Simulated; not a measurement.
```
Si
1.0
    3.85159     0.00000     0.00000
   -1.92580     3.33558     0.00000
    0.00000     0.00000     6.36526
Si
4
Direct
  0.00000   0.00000   0.00043
  0.00000   0.00000   0.37457
  0.66667   0.33333   0.50043
  0.66667   0.33333   0.87457
```

Methods: PBE (plane waves to 420 eV, PAW); HSE06 (plane waves to 420 eV, PAW). Geometries and values that name no level are of the first. Spin–orbit coupling is left out; PBE gaps are too small against experiment. Its k-point mesh 9×9×5, Fermi–Dirac width 0.01 eV. HSE06 ran on meshes of its own (6×6×3); its edges and gaps are taken over the mesh and over extra points off it, mostly where PBE has its edges.

**Question.** Which polytype is this, and how does it compare with the cubic form?

**Answer.** Si 2H (hh), stacking AC, hexagonality 100 %, space group P6_3/mmc (in a form that need not be the stable one); +11.2 meV/atom against 3C, layer spacing over a = 0.8263 (ideal 0.8165), HSE06 gap 1.00 eV.
